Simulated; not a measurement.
# Step by step: formation energy of V_Y in Y (hcp, P6₃/mmc)

Consider the formation energy of V_Y in Y (hcp, P6₃/mmc). Reaction: 35 Y (hcp) → cell A.

A: a supercell of 36 sites of Y (hcp, P6₃/mmc) with one empty Y site amid 12 Y; spin state with PBE: run without spin.

Setting: static, neutral cells (PAW) whose structures rest at the PBE level. The program runs with its default PAW set. Other levels take these structures. The lattices are those relaxed with PBE, so at other levels the solids can be strained. Larger cells are relaxed from a start prepared with the learned potential CHGNet, on a coarser mesh till forces fall under 0.03 eV/Å, which some starts already meet. A dispersion term (D3(BJ), or D4 for r2SCAN) was computed beside these levels and is taken off wherever the name lacks it. The PAW files were made for PBE and serve at the other functionals too. Space groups of crystals are read within 0.01 Å. Mesh and cell size may move defect energies by 0.1 eV or more. Cell A has symmetry P-6m2 within 0.02 Å and got no random move, so less symmetric positions, which may lie lower, weren't tried.

Total energies of the cells in eV, at zero smearing width. They compare only within one column; the weights balance every element.

```
cell      atoms  weight         r2SCAN
--------  -----  ------  -------------
A: Y:V_Y     35      +1  -135087.70370
Y (hcp)      36  −35/36  -138949.45322
```

r2SCAN: (-135087.70370) − 35/36 × (-138949.45322) = 2.042 eV.

What follows from the r2SCAN value: With the reservoirs of the reaction as written, and without entropy terms or charged states, the share of sites that hold the defect in equilibrium is exp(−2.04 eV/k_BT) = 5.2×10^-11 at 1000 K.
